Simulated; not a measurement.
For PbF4 (I4/mmm, No. 139), PBE (plane waves, PAW) gives:

* **equilibrium lattice constant a**: 4.379 Å
* **lattice parameter c**: 8.945 Å

Task: What does r²SCAN-D4 (PAW) give for the same quantities?

Result: 
- lattice constant a: 4.286 Å (shrinks by 2.1 %)
- lattice parameter c: 7.853 Å (shrinks by 12 %)

Changes are worked out from the printed values.

Unless a cell is named, each level is at its own relaxed cell (PBE 17.15, r²SCAN-D4 14.43 Å³/atom).

Levels without +SOC leave out spin–orbit coupling, which shifts energies and cells of such heavy elements.

The program's density-functional and Hartree–Fock values are scalar-relativistic unless marked +SOC, with PAW data made under PBE.
